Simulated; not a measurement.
Starting structure for the (0001) surface of wurtzite CdS, Cd-terminated, 2x2 with 2 F on 4 top atoms (bottom of the slab: 2 H on 4 bottom sites).

```yaml
crystal:
  lattice:
    - [8.39264, 0.00000, 0.00000]
    - [-4.19632, 7.26824, 0.00000]
    - [0.00000, 0.00000, 31.00000]
  atoms:
    - { symbol: S, position: [0.33333, 0.16667, 0.31166] }
    - { symbol: S, position: [0.83333, 0.16667, 0.31166] }
    - { symbol: S, position: [0.33333, 0.66667, 0.31166] }
    - { symbol: S, position: [0.83333, 0.66667, 0.31166] }
    - { symbol: Cd, position: [0.16667, 0.33333, 0.33887] }
    - { symbol: Cd, position: [0.66667, 0.33333, 0.33887] }
    - { symbol: Cd, position: [0.16667, 0.83333, 0.33887] }
    - { symbol: Cd, position: [0.66667, 0.83333, 0.33887] }
    - { symbol: S, position: [0.16667, 0.33333, 0.42181] }
    - { symbol: S, position: [0.66667, 0.33333, 0.42181] }
    - { symbol: S, position: [0.16667, 0.83333, 0.42181] }
    - { symbol: S, position: [0.66667, 0.83333, 0.42181] }
    - { symbol: Cd, position: [0.33333, 0.16667, 0.44902] }
    - { symbol: Cd, position: [0.83333, 0.16667, 0.44902] }
    - { symbol: Cd, position: [0.33333, 0.66667, 0.44902] }
    - { symbol: Cd, position: [0.83333, 0.66667, 0.44902] }
    - { symbol: S, position: [0.33333, 0.16667, 0.53195] }
    - { symbol: S, position: [0.83333, 0.16667, 0.53195] }
    - { symbol: S, position: [0.33333, 0.66667, 0.53195] }
    - { symbol: S, position: [0.83333, 0.66667, 0.53195] }
    - { symbol: Cd, position: [0.16667, 0.33333, 0.55916] }
    - { symbol: Cd, position: [0.66667, 0.33333, 0.55916] }
    - { symbol: Cd, position: [0.16667, 0.83333, 0.55916] }
    - { symbol: Cd, position: [0.66667, 0.83333, 0.55916] }
    - { symbol: S, position: [0.16667, 0.33333, 0.64209] }
    - { symbol: S, position: [0.66667, 0.33333, 0.64209] }
    - { symbol: S, position: [0.16667, 0.83333, 0.64209] }
    - { symbol: S, position: [0.66667, 0.83333, 0.64209] }
    - { symbol: Cd, position: [0.33333, 0.16667, 0.66931] }
    - { symbol: Cd, position: [0.83333, 0.16667, 0.66931] }
    - { symbol: Cd, position: [0.33333, 0.66667, 0.66931] }
    - { symbol: Cd, position: [0.83333, 0.66667, 0.66931] }
    - { symbol: H, position: [0.33333, 0.16667, 0.26585] }
    - { symbol: H, position: [0.83333, 0.66667, 0.26585] }
    - { symbol: F, position: [0.33333, 0.16667, 0.73415] }
    - { symbol: F, position: [0.83333, 0.16667, 0.73415] }
```

Computed with PBE (plane waves to 420 eV, PAW).

Set-up: 36 atoms, 14.5 Å thick at the start with caps and adatoms; mesh 3x3x1; 0.025 eV smearing; dipole correction on; 8 atoms held, the rest relaxed; no symmetry held; no spin, no spin-orbit, no U. Held atoms (counted from 1): 9, 10, 11, 12, 13, 14, 15, 16.

Which atoms move most when this structure relaxes, how far, and what energy is gained?

the energy falls by 1.90 eV; 2 Cd–F bonds formed. It is one candidate, not shown to be the stable structure of the face. Moves over a fifth of the largest (Å, atoms counted from 1):

```json
[
 {"atom": "F36", "Δx": "2.04", "Δy": "-0.71", "Δz": "-0.68"},
 {"atom": "F35", "Δx": "1.35", "Δy": "-1.66", "Δz": "-0.68"},
 {"atom": "Cd32", "Δx": "-0.18", "Δy": "-0.24", "Δz": "-0.56"},
 {"atom": "Cd29", "Δx": "-0.18", "Δy": "-0.34", "Δz": "0.32"},
 {"atom": "Cd31", "Δx": "-0.21", "Δy": "0.38", "Δz": "-0.13"}
]
```

Path of the relaxation:

| step | E − E_final (eV) |
|---|---|
| 1 | 1.895 |
| 5 | 0.845 |
| 10 | 0.816 |
| 14 | 0.681 |
| 20 | 0.449 |
| 24 | 0.314 |
| 29 | 0.044 |
| 33 | 0.000 |
